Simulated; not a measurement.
# By hand: energy of one form of GaN over another

We look at the energy of one form of GaN over another. The value is E(A) − E(B), in meV per atom.

A: GaN (rock salt, Fm-3m), 2 atoms in the cell; this is a cell whose start was taken from, or built on, an entry of a structure database, and that this text hasn't matched to a measured one.
```
GaN
1.0
    0.00000     2.13415     2.13415
    2.13415     0.00000     2.13415
    2.13415     2.13415     0.00000
Ga N
1 1
Cartesian
  0.00000   0.00000   0.00000
  2.13415   2.13415   2.13415
```

B: GaN (wurtzite, P6₃mc), 4 atoms in the cell. Conventional cell: a = b = 3.218 Å, c = 5.243 Å, α = β = 90.00°, γ = 120.00°.

Method: PAW, neutral cells at 0 K with nuclei at rest, on structures from PBE. The program runs with its default PAW set. A dispersion term (D3(BJ), or D4 for r2SCAN) was computed beside these levels and is taken off wherever the name lacks it. No phonons were computed, so the higher form may be unstable once its symmetry is let go.

Total energies of the cells in eV, at zero smearing width. They compare only within one column; the weights balance every element.

```json
[
 {"cell": "A: GaN (rock salt)", "atoms": "2", "weight": "+2", "PBE": "-4166.96303"},
 {"cell": "B: GaN (wurtzite)", "atoms": "4", "weight": "−1", "PBE": "-8335.83751"}
]
```

PBE: 2 × (-4166.96303) − (-8335.83751) = 1.911 eV; dividing by 4 atoms gives 478 meV/atom.

What follows from the PBE value: Against the thermal energy at 300 K, k_BT = 25.9 meV, the difference of 477.9 meV per atom is 18 k_BT. To turn the order at 1000 K, where k_BT = 86.2 meV, the higher one would need 5.5 k_B per atom more entropy.
